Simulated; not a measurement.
Defect migration in alpha quartz: interstitial Mg, charge state +2. The step: a concerted move, in which Mg travels most; the atom moves 1.20 Å along (0.24, 0.00, 0.00) of the unit cell; the moving atom starts with neighbours 2 O at 2.02, 2 O at 2.25, 2 O at 2.30 Å and ends with 2 O at 2.08, 2 O at 2.18, 2 O at 2.31; 2 Si at 2.70 Å. DFT values are from the program (plane-wave PAW, 420 eV unless said) in a cell of 72 host sites, spin-restricted, static, with no finite-size correction. The charge state is imposed; whether it is stable for some Fermi level was not computed. Sites that were not tried may lie lower. For the PBE band: the check of the saddle point's order was inconclusive, and it lies on a symmetry element of the cell, where a band can be held.

| Level | Forward barrier (eV) | Cost of the band or of the saddle's single point |
|---|---|---|
| CHGNet universal potential (has no charge state), its own band | 0.29 | - |
| PBE, the Γ point alone, band relaxed | 0.33 | about 30 core-minutes (a rough figure) |
| PBE, a 2×2×2 k-point mesh shifted by half a step along c, same geometries | 0.33 | around 4 core-minutes (rough) |
| r2SCAN at 500 eV, the Γ point alone, same geometries | … | very roughly 110 core-seconds |
| HSE06, Γ point alone, same geometries | 0.42 | very roughly 6 core-minutes |

Problem. Fill in the missing entries.

Solution. 
- r2SCAN at 500 eV, the Γ point alone, same geometries, Forward barrier (eV): 0.41

The program is a first-principles code.
